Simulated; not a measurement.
Defect migration in fcc Cu: Ag-vacancy pair (Ag on one host Cu site, one Cu site vacant), neutral cell. Computed with PBE, PAW (plane waves to 420 eV).

Cell of 32 host sites held at the relaxed PBE lattice; a 3×3×3 k-point mesh shifted by half a step; Fermi-Dirac width 0.10 eV, spin-restricted; finite-size errors left in. No zero-point or tunnelling terms. Forms of the defect that were not tried may lie lower.

Barriers: single points on a 5×5×5 k-point mesh shifted by half a step at the bands' geometries.

The step: one Cu atom jumps into the vacancy from a nearby Cu site (Ag-vacancy distance between ideal sites 2.57 → 4.45 Å). Atoms about the jump, Cartesian Å from the middle of the jump, before and after:

| atom | x0 | y0 | z0 | x1 | y1 | z1 |
|---|---|---|---|---|---|---|
| Cu1 | -0.88 | 0.86 | -0.02 | 0.88 | -0.86 | 0.02 |
| Cu2 | -0.88 | -0.93 | 1.77 | -0.91 | -0.90 | 1.78 |
| Cu3 | 0.92 | 0.85 | -1.82 | 0.90 | 0.89 | -1.83 |
| Cu4 | -0.96 | -0.88 | -1.84 | -0.94 | -0.86 | -1.81 |
| Cu5 | 0.92 | 0.86 | 1.77 | 0.89 | 0.89 | 1.79 |
| Cu6 | 0.92 | 2.66 | 0.02 | 0.88 | 2.63 | 0.02 |
| Cu7 | -2.71 | -0.92 | -0.01 | -2.70 | -0.90 | -0.01 |
| Cu8 | 2.71 | 0.86 | -0.01 | 2.73 | 0.89 | -0.01 |
| Cu9 | -0.96 | -2.75 | 0.03 | -0.95 | -2.74 | 0.02 |
| Ag10 | 0.92 | -2.65 | -1.74 | 0.90 | -2.75 | -1.82 |
| Cu11 | -0.91 | 2.67 | -1.83 | -0.94 | 2.63 | -1.80 |
| Cu12 | 0.92 | -2.73 | 1.76 | 0.90 | -2.74 | 1.78 |
| Cu13 | -2.71 | 0.90 | -1.83 | -2.71 | 0.89 | -1.82 |
| Cu14 | -2.71 | 0.88 | 1.79 | -2.70 | 0.89 | 1.78 |
| Cu15 | 2.71 | -0.93 | 1.78 | 2.73 | -0.92 | 1.79 |
| Cu16 | -0.89 | 2.69 | 1.80 | -0.91 | 2.67 | 1.77 |
| Cu17 | 2.79 | -0.88 | -1.84 | 2.76 | -0.89 | -1.83 |

Problem. Where do these atoms stand at the saddle point, and how high is it?

Solution. 
```json
[
 {"atom": "Cu1", "x": "-0.01", "y": "-0.03", "z": "-0.03"},
 {"atom": "Cu2", "x": "-0.94", "y": "-0.96", "z": "1.94"},
 {"atom": "Cu3", "x": "0.96", "y": "0.91", "z": "-1.97"},
 {"atom": "Cu4", "x": "-1.01", "y": "-0.92", "z": "-1.99"},
 {"atom": "Cu5", "x": "0.95", "y": "0.91", "z": "1.92"},
 {"atom": "Cu6", "x": "0.87", "y": "2.58", "z": "0.02"},
 {"atom": "Cu7", "x": "-2.64", "y": "-0.87", "z": "-0.01"},
 {"atom": "Cu8", "x": "2.66", "y": "0.84", "z": "-0.01"},
 {"atom": "Cu9", "x": "-0.96", "y": "-2.71", "z": "0.05"},
 {"atom": "Ag10", "x": "0.91", "y": "-2.66", "z": "-1.70"},
 {"atom": "Cu11", "x": "-0.91", "y": "2.64", "z": "-1.78"},
 {"atom": "Cu12", "x": "0.91", "y": "-2.73", "z": "1.74"},
 {"atom": "Cu13", "x": "-2.70", "y": "0.90", "z": "-1.80"},
 {"atom": "Cu14", "x": "-2.70", "y": "0.88", "z": "1.76"},
 {"atom": "Cu15", "x": "2.71", "y": "-0.92", "z": "1.75"},
 {"atom": "Cu16", "x": "-0.90", "y": "2.67", "z": "1.77"},
 {"atom": "Cu17", "x": "2.79", "y": "-0.88", "z": "-1.80"}
]
```
It lies 0.73 eV above the start and 0.62 eV above the end. The saddle point's order was not checked.
